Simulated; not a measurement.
Si (diamond structure), Σ27 (115) [1-10] symmetric tilt. One As atom replaces one Si atom in a bicrystal of 88 atoms (one solute to 78 Å² of one boundary, a high coverage); atoms relaxed, cell held. Energies count from the site farthest from both boundaries, which lies only 5.5 Å away; negative means that the solute is drawn to the site. The cell is neutral, and spin is allowed where the electrons are odd. k-points: Γ-centred 1×6×1 mesh; occupations: Fermi-Dirac, 0.050 eV; spin-polarised, moments started parallel. Scalar-relativistic, no spin-orbit coupling.

Sites tried, by distance from the nearest boundary plane (Å): 0.63, 0.63, 1.08, 2.08.

Problem. Does As segregate by PBE run with an electronic-structure code, and with what energy at each site?

Solution. 0.63 Å: -0.38 eV; 0.63 Å: -0.38 eV; 1.08 Å: -0.69 eV; 2.08 Å: -0.02 eV. The most favoured site tried binds it by 0.69 eV.
